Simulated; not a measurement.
Cell and atoms of liquid or glassy (it is in mid-quench) IGZO (In9Ga9Zn9O36): The frame is taken from the quench, at a set temperature of 1667 K (mean kinetic temperature of the ramp that ends there 1840 K), run with the CHGNet potential and a short-range wall. O atoms were pushed apart under 1.9 Å during the dynamics, to hinder bonds among them. The volume is set by the preparation, not predicted. It is a model cell: composition and starting density were chosen by hand, and all elements were melted together. The stretch lasted under a few ps.

```xyz
63
Lattice="9.5244 0.0000 0.0000 0.0000 9.5244 0.0000 0.0000 0.0000 9.5244" Properties=species:S:1:pos:R:3 pbc="T T T"
In     7.9682     3.2190     1.9638
In     3.0451     7.5119     5.3740
In     6.8206     6.2361     4.2688
In     5.8808     9.0779     6.3391
In     0.2362     8.4715     0.8327
In     0.6828     6.8152     3.6111
In     1.5564     5.1799     7.1545
In     1.6926     3.6333     3.6394
In     4.2728     5.5324     3.0277
Ga     0.9475     2.5379     7.1552
Ga     4.9895     5.1058     6.6838
Ga     2.8320     0.1138     9.2430
Ga     6.6138     2.9798     5.1019
Ga     4.6448     8.8404     2.3656
Ga     8.3610     0.7394     7.9655
Ga     5.5238     1.1695     0.3203
Ga     1.8320     0.3772     2.9580
Ga     7.7096     4.3392     8.2467
Zn     8.5692     7.0190     6.9093
Zn     8.5353     0.7095     4.7144
Zn     0.7333     5.0032     0.7822
Zn     7.0457     6.5715     0.7913
Zn     1.3612     8.9502     6.9423
Zn     4.0048     3.7527     9.0987
Zn     3.9856     1.5797     5.3748
Zn     3.2433     6.6558     0.0185
Zn     7.5177     9.4486     2.3669
O      7.9848     7.9965     1.4113
O      2.3479     3.5318     8.0294
O      5.8086     4.6756     8.4228
O      9.2391     0.9428     6.4415
O      7.1935     4.6606     5.9442
O      4.2260     2.2739     0.7748
O      1.1069     3.5209     5.6164
O      8.0089     2.4502     3.9388
O      0.3021     8.9864     3.3148
O      1.3013     0.7198     1.2565
O      8.6411     2.7124     8.1596
O      2.5573     1.9441     3.7944
O      7.6472     4.7942     0.6774
O      2.3869     5.8551     4.0900
O      7.5165     8.1733     5.4932
O      2.1800     0.9890     7.6307
O      6.0000     0.4287     3.1898
O      6.5833     0.1690     8.3447
O      0.4583     3.7061     1.9733
O      9.2229     8.4609     8.1371
O      5.7450     1.5410     5.7793
O      4.4990     3.5936     5.5051
O      0.8395     6.5955     1.5849
O      4.4500     8.9706     0.5698
O      0.9712     7.2466     5.9965
O      7.5343     1.0831     0.8889
O      5.5491     7.3506     2.5162
O      2.1488     7.8176     8.9776
O      3.8010     9.1456     6.1258
O      9.1777     5.2319     7.8637
O      8.8077     5.7814     4.3000
O      4.0077     5.5059     1.0357
O      3.0427     8.3644     3.1320
O      6.1983     4.4557     3.1913
O      5.1307     6.8177     5.4737
O      3.5332     5.8642     7.7150
```

Level of theory: PBE, scalar-relativistic without spin-orbit coupling (plane waves to 420 eV, PAW). Sampling: the zone centre alone; Fermi-Dirac width 0.1 eV; no spin polarisation.

Task: What static pressure (without the ions' kinetic part) does the frame have on this sampling and cutoff?

Result: 3.43 GPa

Task: Which atoms bear the largest forces, and how large is the r.m.s. force component?

Result: O55 (4.88 eV/Å along [-0.42, 0.88, -0.21]), O39 (4.36 eV/Å along [0.37, -0.93, 0.08]), O54 (4.30 eV/Å along [0.39, -0.91, 0.14]), Ga16 (3.68 eV/Å along [0.87, -0.46, -0.17]), In5 (3.31 eV/Å along [0.71, -0.06, -0.70]), O57 (3.26 eV/Å along [0.33, 0.94, 0.02]), Ga15 (3.25 eV/Å along [-0.65, -0.08, 0.75]), O53 (3.19 eV/Å along [-0.21, 0.97, -0.10]). The r.m.s. component is 1.30 eV/Å.
